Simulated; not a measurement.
Take K$_{2}$PtC$_{2}$ (space group P-3m1, No. 164; a = 5.210 Å, c = 5.226 Å; a cell from a computed database, its experimental status unchecked) as the base. Axes: x lies along a and z along c of the hexagonal cell.

All numbers come from an electronic-structure code, PBE, PAW, cutoff 420 eV, no spin-orbit coupling, earlier PAW set.

Strains are applied to the cell and any free atomic positions relax; under biaxial strain the out-of-plane vector relaxes too.

One change was made to it. Results:

| quantity | base | after |
|---|---|---|
| band gap | 0.93 eV | 0.89 eV |
| smallest direct gap | 0.96 eV | 0.93 eV |

Which of these changes matches the shifts?
A) isotropic strain +2.33 %
B) biaxial strain −4.62 %, plane normal [001], relaxed out of plane
C) tensor shear ε_yz = +2.39 %
D) biaxial strain −2.29 %, plane normal [001], relaxed out of plane

C, tensor shear ε_yz = +2.39 %. For comparison, the band gap in the other runs: biaxial strain −2.29 %, plane normal [001], relaxed out of plane gives 1.00 eV; isotropic strain +2.33 % gives 1.03 eV; biaxial strain −4.62 %, plane normal [001], relaxed out of plane gives 1.08 eV.

With Pt present, leaving out spin-orbit coupling can change the band edges. Stability against distortions was not tested.
